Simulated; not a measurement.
**Worked example: self-consistent single point of Sr3BiN (P4mm, 5 atoms in the cell) in the unnamed code**

Computed with PBEsol, default PAW files made with PBE (plane waves; the unnamed code).

The input file:

Unnamed-code input:
```yaml
# Sr3BiN
crystal:
  lattice:
    - [5.208765, 0.000000, 0.000000]
    - [0.000000, 5.208765, 0.000000]
    - [0.000000, 0.000000, 5.208765]
  atoms:
    - { symbol: Sr, position: [0.500000, 0.500000, 0.009599] }
    - { symbol: Sr, position: [0.000000, 0.500000, 0.500000] }
    - { symbol: Sr, position: [0.500000, 0.000000, 0.500000] }
    - { symbol: Bi, position: [0.000000, 0.000000, 0.000000] }
    - { symbol: N, position: [0.500000, 0.500000, 0.500000] }
basis:
  ecutwfc: 30.9 Ry
kpoints:
  mp_grid: { grid: [5, 5, 5] }
hamiltonian:
  xc: pbesol
  pseudopotentials: { kind: paw }
scf:
  occupations: { method: fermi_dirac, width: 0.0007 Ry }
output:
  forces: true
  eigenvalues: true
  stress: true
```

Log, with long lists cut:

```
WARN dft: RAYON_NUM_THREADS=1 ignored (pool sized by the plan → 1); use --threads N
Pseudopotentials: kind: paw
Pseudopotential: Sr, paw, valence charge 10
Pseudopotential: Bi, paw, valence charge 15
Pseudopotential: N, paw, valence charge 5
Crystal: 5 atoms, lattice volume = 141.320 Å³
Basis set: ecut = 420.4159175005146 eV, 2777 PW (Γ), exchange–correlation on 72×72×72 points (8 copies of the dense FFT grid, shifted against one another)
Bands: 30, of which v1, the nominal top of the filled ones, is band 25 counted from 1 (24 counted from 0)
Symmetry: 8 space group operations
Space group: P4mm (ITA 99), of the structure as read, at distance tolerance 5.2e-5 Å
k-points: 18 of 125 (time reversal used)
PAW frozen core: Sr, regenerated for the run's functional, and the local potential with it
PAW frozen core: Bi, regenerated for the run's functional, and the local potential with it
PAW frozen core: N, regenerated for the run's functional, and the local potential with it
Initial density: superposition of atomic densities (neutral atoms: chi_scale 0, normalization atom), corrected by the library's trained network
Initial wavefunctions: pseudopotential atomic-orbital guess
Eigensolver: davidson
Functional: x = pbesol(κ = 0.804, μ = 0.12345679012345678), c = pbesol(β = 0.046)
SCF iter   1: F=—  HF=-23101.863394 eV  |F-HF|=—  |Δ(HF+E_count)|=         —  Δρ=7.50e-3  dr2=1.06e-1  ethr=1.77e-3  ⟨swp⟩=10.2  Hψ=3024  notcnv=0
all-band conjugate gradients solve this SCF's bands
preconditioner: auto → Resta (q_TF=auto, 2.294 Å⁻¹)
SCF iter   2: F=—  HF=-23101.851417 eV  |F-HF|=—  |Δ(HF+E_count)|=   1.20e-2  Δρ=4.68e-3  dr2=4.26e-2  ethr=2.11e-4  ⟨swp⟩=2.9  Hψ=949  notcnv=0  defer=15
SCF iter   3: F=—  HF=-23101.844323 eV  |F-HF|=—  |Δ(HF+E_count)|=   7.09e-3  Δρ=8.78e-4  dr2=1.97e-3  ethr=8.52e-5  ⟨swp⟩=2.4  Hψ=737  notcnv=0  defer=17
SCF iter   4: F=—  HF=-23101.844000 eV  |F-HF|=—  |Δ(HF+E_count)|=   3.23e-4  Δρ=2.22e-4  dr2=6.14e-5  ethr=3.94e-6  ⟨swp⟩=2.6  Hψ=729  notcnv=0  defer=17
SCF iter   5: F=—  HF=-23101.843957 eV  |F-HF|=—  |Δ(HF+E_count)|=   4.24e-5  Δρ=6.35e-5  dr2=4.70e-6  ethr=1.23e-7  ⟨swp⟩=2.8  Hψ=926  notcnv=0  defer=17
SCF iter   6: F=—  HF=-23101.843958 eV  |F-HF|=—  |Δ(HF+E_count)|=   5.55e-7  Δρ=1.57e-5  dr2=3.07e-7  ethr=9.41e-9  ⟨swp⟩=2.1  Hψ=918  notcnv=0  defer=17
SCF iter   7: F=-23101.843958 eV  HF=-23101.843958 eV  |F-HF|=2.61e-9  |Δ(HF+E_count)|=   1.14e-7  Δρ=4.07e-6  dr2=1.37e-8  ethr=2.00e-10  ⟨swp⟩=10.7  Hψ=2697  notcnv=0
SCF 1 converged in 7 iterations: F = -23101.843958 eV  dr2 = 1.37e-8
SCF converged after 7 iterations
Free energy (F): -23101.843958 eV
Harris-Foulkes:  -23101.843958 eV  (|F-HF|=2.61e-9)
Internal energy: -23101.843958 eV  (E = F + TS)
E sigma→0 (E₀):  -23101.843958 eV
Entropy (-TS):   -0.000000 eV (-0.000 meV/atom)
Fermi energy:    8.901657 eV
--- Per-component energies (eV) ---
  E_band       = -356.373841
  E_kinetic    = 1169.308497
  E_local      = -3647.287562  (includes V_loc(G=0)·N_el)
  E_nonlocal   = 1215.344635
  E_hartree    = 1021.544912
  E_xc         = -725.092971
  E_vxc        = -705.463630  (∫ρ·V_xc dr)
  E_paw        = -18565.670519  (= ΣΔE_a)
  E_vpaw       = -431.366139  (= ΣTr[D̂ρ^β])
  E_aug_tail   = -0.000387  (compensation charges beyond the density's cutoff)
  E_ewald      = -3570.511456
  E_core_change = 0.520893  (= ΣΔE_core)
  E_smearing   = -0.000000  (= −TS)
  E_closure    = -0.000000  (closes the sum)
  Σ components = -23101.843958   (vs F -23101.843958, Δ=0.00e0)
--- Forces (eV/Å), atoms counted from 1 ---
  atom   1  Sr    -0.00000000     0.00000000    -0.25726274
  atom   2  Sr     0.00000000     0.00000000     0.10873596
  atom   3  Sr    -0.00000000     0.00000000     0.10873596
  atom   4  Bi    -0.00000000     0.00000000     0.02056242
  atom   5  N      0.00000000     0.00000000     0.01920567
  max |Σ_I F_I| component: 2.27e-5 eV/Å
--- Stress (GPa, compression-positive) ---
       -0.980819       0.000000       0.000000
        0.000000      -0.980819       0.000000
       -0.000000       0.000000      -0.922951
  P = ⅓ Tr σ = -0.9615 GPa (-9.615 kbar)
  The stress holds the Pulay correction. Without it, at fixed plane waves, as pw.x and ABINIT print it: P = -1.0376 GPa
--- Band table (eV; the first three rows and the last of 18) ---
  k-point 0: bands = ["-26.1853", "-26.0838", "-26.0786", "-13.0091", "-13.0091", "-13.0090", "-13.0039", "-13.0039", "-8.5470", "-8.5462", "-8.5462", "-8.2654", "-8.2621", "-8.2621", "-7.8941", "-7.8941", "-7.8932", "-3.0700", "-1.4398", "7.8537", [...]
  k-point 1: bands = ["-26.1769", "-26.0869", "-26.0836", "-13.0099", "-13.0099", "-13.0090", "-13.0044", "-13.0032", "-8.5214", "-8.5152", "-8.5152", "-8.2724", "-8.2724", "-8.2696", "-7.9881", "-7.9151", "-7.9151", "-2.9023", "-1.3635", "6.8164", [...]
  k-point 2: bands = ["-26.1582", "-26.1053", "-26.0835", "-13.0111", "-13.0111", "-13.0090", "-13.0053", "-13.0021", "-8.4475", "-8.4475", "-8.4456", "-8.3056", "-8.3056", "-8.2764", "-8.1704", "-7.9501", "-7.9501", "-2.6242", "-1.2338", "5.9076", [...]
  k-point 17: bands = ["-26.1225", "-26.1139", "-26.1081", "-13.0097", "-13.0096", "-13.0095", "-13.0015", "-13.0015", "-8.8575", "-8.5645", "-8.5552", "-8.5539", "-8.1087", "-8.1055", "-8.0969", "-7.8031", "-7.7985", "-1.8928", "-1.2087", "6.3024", [...]
```

The run converged in 7 iterations.

The starting cell comes from a database of computed structures (which also holds hypothetical and non-ambient phases and stackings), without a prior relaxation at this level. Its lattice was rescaled by up to half a per cent. One atom was moved a little off its site on purpose. Spin-orbit coupling is off. The unnamed code's pressure includes its estimate of the finite-basis (Pulay) stress. Another mesh or the band path of this cell gives a smaller gap, so this value is not converged in the mesh.
